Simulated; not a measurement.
Convergence tests of several settings on GeTe (R3m, 2 atoms in the cell)

```
GeTe
1.0
    2.10078     1.21288     3.69006
   -2.10078     1.21288     3.69006
    0.00000    -2.42577     3.69006
Ge Te
1 1
Direct
  0.99223   0.99223   0.99223
  0.52878   0.52878   0.52878
```

Base method: PBE, PAW files (plane waves).

Base settings: basis.ecutwfc = 420 eV; kpoints.mp_grid.grid = 7 7 7; hamiltonian.xc = pbe; hamiltonian.pseudopotentials = {kind: paw} (the program's default PAW files); scf.occupations.method = fixed.

The count of work is k-points × plane waves × bands × iterations; it is no time. Core times come from one kind of shared machine, to one figure; runs under 30 s give none. They are too rough to show what a higher cutoff costs.

**Zone-centre phonons against the cutoff**

In this ladder: phonons.method = dfpt; phonons.dielectric = true; phonons.rigid_motions = translations.

The mesh stays at the base's, so the ladder's end is converged at best in this setting alone.

Frequencies are those of the unrelaxed cell, without the LO-TO term of polar crystals.

Only quantities that move along the ladder and can be compared are tabulated.

ε∞ and Born charges come from denser meshes that the program picks itself.

```tsv
basis.ecutwfc	highest zone-centre frequency (cm⁻¹)	largest Born charge (mean of the diagonal) (e)	mean ε∞	core time / last (rough)
210 eV	149.7	3.966	34.551	1
250 eV	156.2	4.008	34.294	1
295 eV	154.4	4.005	34.237	1
355 eV	155.8	4.010	34.238	0.9
420 eV	155.6	4.010	34.236	0.8
630 eV	155.6	4.011	34.236	1
```

Coarsest basis.ecutwfc that holds the highest zone-centre frequency within 5 cm⁻¹ of the last step, with all finer ones: 250 eV; the step before is off by 5.8 cm⁻¹.

Coarsest basis.ecutwfc that holds the mean ε∞ within 0.1 of the last step, with all finer ones: 250 eV; the step before is off by 0.32.

Coarsest basis.ecutwfc that holds the largest Born charge (mean of the diagonal) within 0.01 e of the last step, with all finer ones: 250 eV; the step before is off by 0.044 e.

**The dielectric constant against the mesh**

In this ladder: dielectric = true; dielectric.field_mesh = kpoints.

Only quantities that move along the ladder and can be compared are tabulated.

| kpoints.mp_grid.grid | largest Born charge (mean of the diagonal) (e) | mean ε∞ |
|---|---|---|
| 3 3 3 | 3.666 | 26.526 |
| 5 5 5 | 3.847 | 27.952 |
| 7 7 7 | 3.952 | 30.252 |
| 11 11 11 | 4.020 | 32.429 |

Coarsest kpoints.mp_grid.grid that holds the mean ε∞ within 0.5 : not settled: the last two steps still differ by 2.2 , over half the tolerance, so the ladder does not show it.

Coarsest kpoints.mp_grid.grid that holds the largest Born charge (mean of the diagonal) within 0.05 e: not settled: the last two steps still differ by 0.067 e, over half the tolerance, so the ladder does not show it.

The dielectric constant is not shown to be converged to 2 % within this ladder.

**The size of the supercell around a displaced atom**

On GeTe (R3m, 2 atoms in the cell), and larger cells.

In this ladder: scf.occupations.method = fermi_dirac; scf.occupations.width = 0.05 eV.

Steps: 1 x 1 x 1 supercell, one Ge atom moved by 0.02 angstrom along z; 2 x 2 x 1 supercell, one Ge atom moved by 0.02 angstrom along z; and so on. The mesh goes from 7 to 4 points along each doubled axis, which is not quite in proportion, so small differences between the steps can come from the mesh as well as from the size.

Only quantities that move along the ladder and can be compared are tabulated.

```tsv
atoms	largest change of a force by the displacement (eV/Å)	count of work / last
2	0.0798	0.041
8	0.0762	0.71
16	0.0826	1.0
```

Smallest size that holds the largest change of a force by the displacement within 0.005 eV/Å: not settled: the last two steps still differ by 0.0064 eV/Å, over half the tolerance, so the ladder does not show it.

On the base run: the starting cell comes from a database of computed structures (which also holds hypothetical and non-ambient phases and stackings), without a prior relaxation at this level. Its lattice was rescaled by up to half a per cent.

Left out of this page: 1 run of the series stopped by limits of time or memory.

Keys are those of the program.
